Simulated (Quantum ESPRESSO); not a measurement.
**A self-consistent single point of Ti3Al (P-6m2, 4 atoms in the cell) with Quantum ESPRESSO**

Method of the run: PBEsol, GBRV 1.5 ultrasoft (PBESOL) pseudopotentials (plane waves; Quantum ESPRESSO).

Input as run:

```fortran
&CONTROL
 calculation = 'scf'
 prefix = 'ti3al'
 outdir = './work'
 pseudo_dir = './'
 tprnfor = .true.
 tstress = .true.
/
&SYSTEM
 ibrav = 0
 nat = 4
 ntyp = 2
 ecutwfc = 50
 ecutrho = 400
 occupations = 'smearing'
 smearing = 'gaussian'
 degauss = 0.0099958
/
&ELECTRONS
 conv_thr = 1e-10
 mixing_beta = 0.4
/
ATOMIC_SPECIES
Ti    47.8670  ti_pbesol_v1.4.uspp.F.UPF
Al    26.9815  al_pbesol_v1.uspp.F.UPF
CELL_PARAMETERS {angstrom}
   2.9275399939     0.0000000000     0.0000000000
  -1.4637699969     2.5353240053     0.0000000000
   0.0000000000     0.0000000000     9.2263600000
ATOMIC_POSITIONS {crystal}
Ti    0.6666666667    0.3333333333    0.0000000000
Ti    0.3333333333    0.6666666667    0.7505900000
Ti    0.3333333333    0.6666666667    0.2494100000
Al    0.6666666667    0.3333333333    0.5000000000
K_POINTS {automatic}
10 10 3  0 0 0
```

The program printed (abridged):

```
     Message from routine setup:
     using ibrav=0 with symmetry is DISCOURAGED, use correct ibrav instead
     G-vector sticks info
     --------------------
     sticks:   dense  smooth     PW     G-vecs:    dense   smooth      PW
     Sum         847     421    121                62625    22123    3643

     bravais-lattice index     =            0
     lattice parameter (alat)  =       5.5322  a.u.
     unit-cell volume          =     462.1291 (a.u.)^3
     number of atoms/cell      =            4
     number of atomic types    =            2
     number of electrons       =        39.00
     number of Kohn-Sham states=           24
     kinetic-energy cutoff     =      50.0000  Ry
     charge density cutoff     =     400.0000  Ry
     scf convergence threshold =      1.0E-10
     mixing beta               =       0.4000
     number of iterations used =            8  plain     mixing
     Exchange-correlation= SLA  PW   PSX  PSC
                           (   1   4  10   8   0   0   0)

     crystal axes: (cart. coord. in units of alat)
               a(1) = (   1.000000   0.000000   0.000000 )
               a(2) = (  -0.500000   0.866025   0.000000 )
               a(3) = (   0.000000   0.000000   3.151574 )

     reciprocal axes: (cart. coord. in units 2 pi/alat)
               b(1) = (  1.000000  0.577350 -0.000000 )
               b(2) = (  0.000000  1.154701  0.000000 )
               b(3) = (  0.000000 -0.000000  0.317302 )

     ./ti_pbesol_v1.4.uspp.F.UPF
     Pseudo is Ultrasoft + core correction, Zval = 12.0
     Using radial grid of  851 points,  6 beta functions with:
     Q(r) pseudized with  6 coefficients,  rinner =    1.000   1.000   1.000
                                                       1.000   1.000

     ./al_pbesol_v1.uspp.F.UPF
     Pseudo is Ultrasoft + core correction, Zval =  3.0
     Using radial grid of  893 points,  3 beta functions with:
     Q(r) pseudized with  8 coefficients,  rinner =    0.900   0.900   0.900
                                                       0.900   0.900

     atomic species   valence    mass     pseudopotential
     Ti               12.00    47.86700     Ti( 1.00)
     Al                3.00    26.98150     Al( 1.00)

     12 Sym. Ops. (no inversion) found

   Cartesian axes

     site n.     atom                  positions (alat units)
         1        Ti     tau(   1) = (   0.5000000   0.2886751   0.0000000  )
         2        Ti     tau(   2) = (  -0.0000000   0.5773503   2.3655402  )
         3        Ti     tau(   3) = (  -0.0000000   0.5773503   0.7860342  )
         4        Al     tau(   4) = (   0.5000000   0.2886751   1.5757872  )

     number of k points=    28  Gaussian smearing, width (Ry)=  0.0100
                       cart. coord. in units 2pi/alat
        k(    1) = (   0.0000000   0.0000000   0.0000000), wk =   0.0066667
        k(    2) = (   0.0000000   0.0000000   0.1057672), wk =   0.0133333
        k(    3) = (   0.0000000   0.1154701   0.0000000), wk =   0.0400000
   [... 25 lines left out ...]

     Dense  grid:    62625 G-vectors     FFT dimensions: (  36,  36, 120)

     Smooth grid:    22123 G-vectors     FFT dimensions: (  25,  25,  80)

     Initial potential from superposition of free atoms

     starting charge      35.9975, renormalised to      39.0000

     negative rho (up, down):  2.274E-03 0.000E+00

     Self-consistent Calculation

     iteration #  1     ecut=    50.00 Ry     beta= 0.40
     Davidson diagonalization with overlap
     ethr =  1.00E-02,  avg # of iterations =  3.7

     negative rho (up, down):  2.893E-03 0.000E+00

     total energy              =    -362.55964475 Ry
     estimated scf accuracy    <       3.91023612 Ry

     iteration #  2     ecut=    50.00 Ry     beta= 0.40
     Davidson diagonalization with overlap
     ethr =  1.00E-02,  avg # of iterations =  4.9

     negative rho (up, down):  2.145E-03 0.000E+00

     total energy              =    -362.77818248 Ry
     estimated scf accuracy    <      22.44656357 Ry

     iteration #  3     ecut=    50.00 Ry     beta= 0.40
     Davidson diagonalization with overlap
     ethr =  1.00E-02,  avg # of iterations =  4.2

     negative rho (up, down):  2.051E-03 0.000E+00

     total energy              =    -363.86250076 Ry
     estimated scf accuracy    <       1.49813151 Ry

   [... 14 blocks of this kind left out ...]

     iteration # 18     ecut=    50.00 Ry     beta= 0.40
     Davidson diagonalization with overlap
     ethr =  2.16E-12,  avg # of iterations =  3.4

     negative rho (up, down):  1.426E-03 0.000E+00

     total energy              =    -364.13773427 Ry
     estimated scf accuracy    <          6.2E-10 Ry

     iteration # 19     ecut=    50.00 Ry     beta= 0.40
     Davidson diagonalization with overlap
     ethr =  1.58E-12,  avg # of iterations =  2.8

     negative rho (up, down):  1.426E-03 0.000E+00

     End of self-consistent calculation

          k = 0.0000 0.0000 0.0000 (  2799 PWs)   bands (ev):

   -44.7678 -44.7192 -44.6584 -21.3989 -21.1471 -20.8527 -20.8188 -20.8188
   -20.7785 -20.7785 -20.7398 -20.7398   3.2701   6.6419   6.8902   9.2423
    10.9436  12.1841  12.4454  12.5313  12.5313  12.6215  12.6215  12.9315

          k = 0.0000 0.0000 0.1058 (  2763 PWs)   bands (ev):

   -44.7678 -44.7192 -44.6584 -21.3998 -21.1453 -20.8536 -20.8188 -20.8188
   -20.7786 -20.7786 -20.7398 -20.7398   3.3007   6.0335   7.8764   8.9006
    10.7530  12.1493  12.4748  12.5340  12.5346  12.6156  12.6156  12.9385

   [... 26 blocks of this kind left out ...]

     the Fermi energy is    11.7108 ev

!    total energy              =    -364.13773427 Ry
     estimated scf accuracy    <          1.1E-12 Ry
     smearing contrib. (-TS)   =      -0.00229589 Ry
     internal energy E=F+TS    =    -364.13543838 Ry

     The total energy is F=E-TS. E is the sum of the following terms:
     one-electron contribution =    -198.69428775 Ry
     hartree contribution      =     111.20371748 Ry
     xc contribution           =     -57.83026299 Ry
     ewald contribution        =    -218.81460512 Ry

     convergence has been achieved in  19 iterations

     negative rho (up, down):  1.426E-03 0.000E+00

     Forces acting on atoms (cartesian axes, Ry/au):

     atom    1 type  1   force =     0.00000000    0.00000000    0.00000000
     atom    2 type  1   force =     0.00000000    0.00000000    0.00304235
     atom    3 type  1   force =     0.00000000    0.00000000   -0.00304235
     atom    4 type  2   force =     0.00000000    0.00000000    0.00000000

     Total force =     0.004303     Total SCF correction =     0.000003

     negative rho (up, down):  1.426E-03 0.000E+00
          total   stress  (Ry/bohr**3)                   (kbar)     P=      -34.67
  -0.00023824   0.00000000  -0.00000000          -35.05        0.00       -0.00
   0.00000000  -0.00023824  -0.00000000            0.00      -35.05       -0.00
  -0.00000000  -0.00000000  -0.00023050           -0.00       -0.00      -33.91

   JOB DONE.
```

The run converged in 19 iterations.

The starting cell comes from a database of computed structures (which also holds hypothetical and non-ambient phases and stackings), without a prior relaxation at this level. Spin polarisation is off. With a pressure of about -3 GPa the cell is away from its equilibrium volume at this level.

Cost on one core of a shared machine: roughly 60 s.
